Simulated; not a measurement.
Starting structure for a constructed model of the (100) surface of fcc Rh, a pseudomorphic layer of Cr in the host's stacking (bottom of the slab: a bare face, its two planes held).

```yaml
crystal:
  lattice:
    - [2.70822, 0.00000, 0.00000]
    - [0.00000, 2.70822, 0.00000]
    - [0.00000, 0.00000, 28.00000]
  atoms:
    - { symbol: Rh, position: [0.50000, 0.50000, 0.28942] }
    - { symbol: Rh, position: [0.00000, 0.00000, 0.35781] }
    - { symbol: Rh, position: [0.50000, 0.50000, 0.42620] }
    - { symbol: Rh, position: [0.00000, 0.00000, 0.49460] }
    - { symbol: Rh, position: [0.50000, 0.50000, 0.56299] }
    - { symbol: Rh, position: [0.00000, 0.00000, 0.63138] }
    - { symbol: Cr, position: [0.50000, 0.50000, 0.71058] }
```

Method: PBE (plane waves to 420 eV, PAW).

Slab: 7 atoms, 11.8 Å thick at the start; k 14x14x1, smearing 0.1 eV, dipole-corrected; 2 atoms held, the rest relaxed; held to the start's symmetry, so lower structures may exist; spin-polarised, with the Cr layer ferromagnetic (one Cr a cell, so antiferromagnetic order within the layer wasn't tried), no spin-orbit, no U. Held atoms (counted from 1): 1, 2.

Which atoms move most when this structure relaxes, how far, and what energy is gained?

the energy falls by 0.53 eV. The run ends with a moment of 3.3 μB a cell. It is one candidate, not shown to be the stable structure of the face. Moves over a fifth of the largest (Å, atoms counted from 1):

```tsv
atom	Δx	Δy	Δz
Cr7	0.00	0.00	-0.46
```

Path of the relaxation:

| step | E − E_final (eV) | largest force component (eV/Å) |
|---|---|---|
| 1 | 0.531 | 1.457 |
| 2 | 0.150 | 1.037 |
| 3 | 0.012 | 0.324 |
| 4 | 0.010 | 0.216 |
| 5 | 0.000 | 0.016 |
| 6 | 0.000 | 0.016 |
